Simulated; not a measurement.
The starting structures come from a database of crystals and need not be the phases stable at ambient conditions.

 Where the default PAW files enter, the runs use the earlier of the program's two default sets.

**Evanescent states of PbSe (I4/mmm, not sure to be the ambient phase, 4 atoms a cell, 30.5 Å³ an atom) along the fourfold axis (the normal of (001) in the conventional cell)**

Method: r2SCAN (plane waves, PAW).

The gap is the functional's own. No spin-orbit coupling. Mid-gap values are interpolated on the energy grid.

Energies count from the valence-band top; κ is the least over a 8×8 mesh across the current.

```
E (eV)  κ (1/Å)  where
------  -------  -----
0.03      0.042      Γ
0.09      0.073      Γ
0.15      0.092      Γ
0.21          ?      Γ
0.27          ?  off Γ
0.33          ?  off Γ
0.39          ?  off Γ
0.45      0.092  off Γ
0.51          ?  off Γ
0.57          ?  off Γ
0.63          ?  off Γ
0.69      0.057      Γ
0.75      0.042      Γ
0.81      0.015      Γ
```

Question: What belongs in the gaps?

Answer: 
- 0.21, κ (1/Å): 0.108
- 0.27, κ (1/Å): 0.109
- 0.33, κ (1/Å): 0.104
- 0.39, κ (1/Å): 0.098
- 0.51, κ (1/Å): 0.085
- 0.57, κ (1/Å): 0.077
- 0.63, κ (1/Å): 0.068
